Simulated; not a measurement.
```yaml
crystal:
  lattice:
    - [3.56355, 0.00000, 0.00000]
    - [-1.78178, 3.08613, 0.00000]
    - [0.00000, 0.00000, 29.11773]
  atoms:
    - { symbol: Pb, position: [0.00000, 0.00000, 0.99974] }
    - { symbol: Pb, position: [0.33333, 0.66667, 0.10069] }
    - { symbol: Pb, position: [0.66667, 0.33333, 0.19976] }
    - { symbol: Pb, position: [0.00000, 0.00000, 0.30005] }
    - { symbol: Pb, position: [0.33333, 0.66667, 0.40000] }
    - { symbol: Pb, position: [0.66667, 0.33333, 0.49995] }
    - { symbol: Pb, position: [0.00000, 0.00000, 0.60024] }
    - { symbol: Pb, position: [0.33333, 0.66667, 0.69931] }
    - { symbol: Pb, position: [0.66667, 0.33333, 0.80026] }
    - { symbol: Pb, position: [0.33333, 0.66667, 0.90000] }
```

Method: PBE (plane waves to 420 eV, PAW). Scalar-relativistic, without spin–orbit coupling, which is strong in Pb and can change the fault energy. Its k-point mesh 27×27×5, Fermi–Dirac width 0.1 eV.

Question: This stack holds a planar fault. Which, and at what energy?

Answer: 1 × extrinsic fault in 3C of Pb, layers hccccccchc; about 50 mJ/m² each.
